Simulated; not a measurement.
# Run on a (111) slab of AuZn (cut from a parent of space group no. 221; 10 atoms in the cell): self-consistent single point

Computed with LDA (PW92), PAW files made with PBE (plane waves).

Input as run:

Input:
```yaml
# AuZn
crystal:
  lattice:
    - [4.387951, 0.000000, 0.000000]
    - [2.193975, 3.800077, 0.000000]
    - [0.000000, 0.000000, 20.184000]
  atoms:
    - { symbol: Zn, position_ang: [2.056907, 1.979175, 5.999997] }
    - { symbol: Zn, position_ang: [4.250884, 0.712484, 7.818696] }
    - { symbol: Zn, position_ang: [4.250880, 3.245866, 9.637295] }
    - { symbol: Zn, position_ang: [2.056907, 1.979175, 11.455994] }
    - { symbol: Zn, position_ang: [4.250884, 0.712484, 13.274593] }
    - { symbol: Au, position_ang: [4.250880, 3.245866, 6.909407] }
    - { symbol: Au, position_ang: [2.056907, 1.979175, 8.728006] }
    - { symbol: Au, position_ang: [4.250884, 0.712484, 10.546705] }
    - { symbol: Au, position_ang: [4.250880, 3.245866, 12.365304] }
    - { symbol: Au, position_ang: [2.056907, 1.979175, 14.184003] }
basis:
  ecutwfc: 420.0 eV
kpoints:
  mp_grid:
    grid: [6, 6, 1]
hamiltonian:
  xc: lda
  pseudopotentials:
    paw: { folder: ./paw }
    kind: paw
efield:
  axis: 3
  dipole_correction: true
scf:
  occupations:
    method: cold
    width: 0.136 eV
output:
  forces: true
  eigenvalues: true
```

The program printed (abridged):

```
WARN the atoms were moved onto the symmetric positions of the space group found under crystal.symmetry.tolerance 1.0e-5 (fractional …
WARN dft: RAYON_NUM_THREADS=1 ignored (pool sized by the plan → 1); use --threads N
Pseudopotentials: kind: paw
Pseudopotential: Zn, paw, valence charge 12
Pseudopotential: Au, paw, valence charge 19
Crystal: 10 atoms, lattice volume = 336.559 Å³
Basis set: ecut = 420 eV, 6649 PW (Γ)
Bands: 93, of which v1, the nominal top of the filled ones, is band 78 counted from 1 (77 counted from 0)
Symmetry: 6 space group operations
Space group: P3m1 (ITA 156), of the structure as read, at distance tolerance 7.0e-5 Å
k-points: 7 of 36 (time reversal used)
PAW frozen core: Zn, regenerated for the run's functional, and the local potential with it
PAW frozen core: Au, regenerated for the run's functional, and the local potential with it
Initial density: superposition of atomic densities (neutral atoms: chi_scale 0, normalization atom)
Initial wavefunctions: pseudopotential atomic-orbital guess
Eigensolver: davidson
Functional: x = slater, c = lda
SCF iter   1: F=—  HF=-80565.069078 eV  |F-HF|=—  |Δ(HF+E_count)|=         —  Δρ=4.92e-2  dr2=9.46e0  ethr=3.10e-3  p=-0.000 e·Å  D=-4.50e-7 V/Å  ΔV_dip=0.00 eV  dr2_dipole=4.53e-3  V_vac-E_F(+/−)=4.55/4.55 eV  ⟨swp⟩=10.6  Hψ=3606  notcnv=0  defer=9
all-band conjugate gradients solve this SCF's bands
efield: sawtooth ramp at fractional position 0.9500 (placed from the atoms, in the widest stretch of the axis that holds none …
preconditioner: auto → LDOS
SCF iter   2: F=—  HF=-80564.936676 eV  |F-HF|=—  |Δ(HF+E_count)|=   1.32e-1  S|Δr|=    0.00e0  Δρ=5.65e-2  dr2=7.18e0  ethr=3.10e-3  p=-0.067 e·Å  D=-3.58e-2 V/Å  ΔV_dip=0.72 eV  dr2_dipole=1.49e-1  V_vac-E_F(+/−)=5.39/4.67 eV  ⟨swp⟩=3.3  Hψ=1613  [...]
   [... lines left out ...]
SCF iter  10: F=—  HF=-80562.323815 eV  |F-HF|=—  |Δ(HF+E_count)|=   2.44e-8  S|Δr|=    0.00e0  Δρ=6.14e-6  dr2=1.98e-7  ethr=6.09e-10  p=-0.027 e·Å  D=-1.46e-2 V/Å  ΔV_dip=0.29 eV  dr2_dipole=1.11e-7  V_vac-E_F(+/−)=5.09/4.80 eV  ⟨swp⟩=2.3  Hψ=1023 [...]
SCF iter  11: F=-80562.323815 eV  HF=-80562.323815 eV  |F-HF|=1.71e-8  |Δ(HF+E_count)|=   1.49e-8  S|Δr|=    0.00e0  Δρ=2.36e-6  dr2=2.28e-8  ethr=6.45e-11  p=-0.027 e·Å  D=-1.46e-2 V/Å  ΔV_dip=0.29 eV  dr2_dipole=1.91e-9  V_vac-E_F(+/−)=5.09/4.80 [...]
WARN: efield: at this solve's end the planar-averaged density reaches 1.96e-5 e/Å³ inside the ramp window [0.9005, 0.0995] (bound 1e-5 e/Å³) …
SCF 1 converged in 11 iterations: F = -80562.323815 eV  dr2 = 2.28e-8
SCF converged after 11 iterations
Stability not checked (fill_not_monotonic)
Free energy (F): -80562.323815 eV
Harris-Foulkes:  -80562.323815 eV  (|F-HF|=1.71e-8)
Internal energy: -80562.337458 eV  (E = F + TS)
E sigma→0 (E₀):  -80562.328363 eV
Entropy (-TS):   0.013642 eV (1.364 meV/atom)
Fermi energy:    4.906473 eV
Dipole field:    D = -0.014546 V/Å  (p = -0.027055 e·Å, saw-weighted, corrected)
Work function:   Φ+ = 5.0923 eV   Φ− = 4.7989 eV
Levels:          The Fermi level and band energies are counted from a zero that moves with the ramp; work functions are not
Vacuum region:   at the solve's end the planar-averaged density reaches 1.96e-5 e/Å³ inside the ramp window [0.9005, 0.0995] (bound 1e-5 e/Å³)
--- Per-component energies (eV) ---
  E_band       = -2659.316885
  E_kinetic    = 3627.602566
  E_local      = -149862.165351  (includes V_loc(G=0)·N_el)
  E_nonlocal   = 4627.045188
  E_hartree    = 72312.182985
  E_xc         = -1458.804523
  E_vxc        = -1563.799011  (∫ρ·V_xc dr)
  E_paw        = -56359.225216  (= ΣΔE_a)
  E_vpaw       = -4112.646157  (= ΣTr[D̂ρ^β])
  E_aug_tail   = 0.006092  (compensation charges beyond the density's cutoff)
  E_efield     = 0.000197  (sawtooth field / dipole correction)
  E_vefield    = 0.231877  (∫n·V_field dr)
  E_ewald      = 46540.621157
  E_core_change = 10.399447  (= ΣΔE_core)
  E_smearing   = 0.013642  (= −TS)
  E_closure    = -0.000000  (closes the sum)
  Σ components = -80562.323815   (vs F -80562.323815, Δ=0.00e0)
--- Forces (eV/Å), atoms counted from 1 ---
  atom   1  Zn     0.00000000    -0.00000000     0.76063079
  atom   2  Zn    -0.00000000     0.00000000    -0.38472891
  atom   3  Zn     0.00000000     0.00000000     0.03059061
  atom   4  Zn     0.00000000     0.00000000     0.11915758
  atom   5  Zn     0.00000000    -0.00000000     0.52921295
  atom   6  Au    -0.00000000     0.00000000    -0.23175899
  atom   7  Au    -0.00000000     0.00000000     0.13400977
  atom   8  Au     0.00000000     0.00000000     0.11392981
  atom   9  Au     0.00000000     0.00000000     0.43208287
  atom  10  Au    -0.00000000     0.00000000    -1.50324323
  max |Σ_I F_I| component: 1.17e-4 eV/Å
--- Band table (eV; the first three rows and the last of 7) ---
  k-point 0: bands = ["-101.4478", "-101.3808", "-101.2176", "-101.0578", "-100.3337", "-52.6779", "-52.6779", "-52.6651", "-52.6163", "-52.6163", "-52.5846", "-52.4586", "-52.4586", "-52.3789", "-52.2888", "-52.2888", "-52.2054", "-51.5714", [...]
  k-point 1: bands = ["-101.4478", "-101.3808", "-101.2176", "-101.0578", "-100.3337", "-52.6782", "-52.6782", "-52.6656", "-52.6162", "-52.6160", "-52.5845", "-52.4586", "-52.4585", "-52.3788", "-52.2888", "-52.2888", "-52.2053", "-51.5715", [...]
  k-point 2: bands = ["-101.4478", "-101.3808", "-101.2176", "-101.0578", "-100.3337", "-52.6789", "-52.6786", "-52.6666", "-52.6160", "-52.6155", "-52.5844", "-52.4588", "-52.4585", "-52.3787", "-52.2890", "-52.2888", "-52.2052", "-51.5717", [...]
  k-point 6: bands = ["-101.4478", "-101.3808", "-101.2176", "-101.0578", "-100.3337", "-52.6794", "-52.6788", "-52.6674", "-52.6158", "-52.6152", "-52.5843", "-52.4588", "-52.4587", "-52.3786", "-52.2890", "-52.2889", "-52.2051", "-51.5718", [...]
```

The run converged in 11 iterations.

The starting cell has typed, rounded lattice constants, without a prior relaxation at this level. The slab is cut from that crystal, and its faces are unrelaxed. Its lattice was rescaled in the plane by a random factor within 2.5 % of one. Spin-orbit coupling is off. Forces in this geometry exceed 1 eV/Å.
